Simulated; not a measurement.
Start from CsSnBr₃ in the cubic perovskite structure (space group Pm-3m, No. 221).

```cif
data_Br3CsSn
_chemical_formula_sum 'Cs1 Sn1 Br3'
_space_group_name_H-M_alt 'P 1'
_space_group_IT_number 1
_cell_length_a 5.82884
_cell_length_b 5.82884
_cell_length_c 5.82884
_cell_angle_alpha 90.000
_cell_angle_beta 90.000
_cell_angle_gamma 90.000
loop_
_space_group_symop_operation_xyz
  'x, y, z'
loop_
_atom_site_label
_atom_site_type_symbol
_atom_site_fract_x
_atom_site_fract_y
_atom_site_fract_z
_atom_site_occupancy
Cs1 Cs 0.00000 0.00000 0.00000 1
Sn1 Sn 0.50000 0.50000 0.50000 1
Br1 Br 0.00000 0.50000 0.50000 1
Br2 Br 0.50000 0.50000 0.00000 1
Br3 Br 0.50000 0.00000 0.50000 1
```

Calculations: r2SCAN, PAW, 500 eV (no spin-orbit coupling).

Carriers are added at fixed cell with a uniform background; the Fermi–Dirac width is that of 300 K.

One change was made to it. Results:

The gap between the host's bands decreases by 0.148 eV (0.64 eV → 0.50 eV); the Fermi level relative to the doped band's edge (positive inside the band; to 0.05 eV) comes out as +1.10 eV; the gap character stays direct at R.

Question: Name the change that was made.
A) holes 5.0×10^21 cm⁻³
B) electrons 2.0×10^21 cm⁻³
C) electrons 7.0×10^21 cm⁻³
D) holes 7.0×10^21 cm⁻³

Answer: C, electrons 7.0×10^21 cm⁻³. For comparison, the Fermi level from band edge in the other runs: electrons 2.0×10^21 cm⁻³ gives +0.55 eV; holes 7.0×10^21 cm⁻³ gives +2.25 eV; holes 5.0×10^21 cm⁻³ gives +2.10 eV.

Charged cell with a jellium background: band edges are those of the host's band count, energies are not comparable with the neutral cell, and many-body gap narrowing is missing. Whether these cells are dynamically stable was not tested. Many cubic perovskites are stable only at high temperature; tilts and polar distortions were not tested.
